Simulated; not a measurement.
# A computed series for ZnS: response to strain

Base system: ZnS in the zinc blende structure (space group F-43m, No. 216; a = 5.443 Å). Axes: x, y, z lie along the cube axes.

Strains are applied to the cell and any free atomic positions relax.

Computed with PBE, spin-orbit coupling left out.

Notes on the quantities. pressure: mean of the normal stresses, compression positive; energy relative to the base: free energy F.

```csv
variant,band gap,pressure,energy relative to the base,volume per atom
base,2.02 eV,0.01 GPa,0 meV/atom,20.16 Å³
tensor shear ε_xy = +1.71 %,1.91 eV,0.02 GPa,+3.4 meV/atom,20.16 Å³
tensor shear ε_xy = +0.57 %,1.98 eV,0.01 GPa,+0.4 meV/atom,20.16 Å³
tensor shear ε_xy = +0.86 %,1.97 eV,0.01 GPa,+0.9 meV/atom,20.16 Å³
tensor shear ε_xy = +0.29 %,2.00 eV,0.01 GPa,+0.1 meV/atom,20.16 Å³
tensor shear ε_xy = +2.00 %,1.89 eV,0.03 GPa,+4.6 meV/atom,20.15 Å³
tensor shear ε_xy = +1.43 %,1.93 eV,0.02 GPa,+2.4 meV/atom,20.16 Å³
tensor shear ε_xy = +1.14 %,1.95 eV,0.01 GPa,+1.5 meV/atom,20.16 Å³
```

Whether these cells are dynamically stable was not tested.
